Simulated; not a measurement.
```xyz
13
Lattice="19.0000 0.0000 0.0000 0.0000 19.0000 0.0000 0.0000 0.0000 3.8112" Properties=species:S:1:pos:R:3 pbc="T T T"
Rh     5.8990     9.5000     0.0000
Rh     7.6873     7.6873     0.0000
Rh     7.5495     9.5000     1.9056
Rh     7.6873    11.3127     0.0000
Rh     9.5000     5.8990     0.0000
Rh     9.5000     7.5495     1.9056
Rh     9.5000     9.5000     0.0000
Rh     9.5000    11.4505     1.9056
Rh     9.5000    13.1010     0.0000
Rh    11.3127     7.6873     0.0000
Rh    11.4505     9.5000     1.9056
Rh    11.3127    11.3127     0.0000
Rh    13.1010     9.5000     0.0000
```

The numbers are results of PBE (plane waves to 420 eV, PAW), not measurements. Mesh 1×1×16. No spin polarisation, so a magnetic state wasn't tested. Isolated but for its images some 11 Å away. A model structure. It keeps the symmetry and period of its start, so it need not be a minimum against all distortions. Buckling under compression is shut out by symmetry and the short period.

Question: Say what this body is, and give its properties.

Answer: Bare Rh wire along [100], 13 atoms a period. An idealised model, cut from the bulk lattice.
| Item | Value |
|---|---|
| largest distance between nuclei across the axis | 7.20 Å |
| energy over the bulk Rh | +1240 meV/atom |
| PBE gap | none (under 0.01 eV) |
| work function (PBE) | 4.21 eV |
| axial stiffness dF/dε | 81 nN |
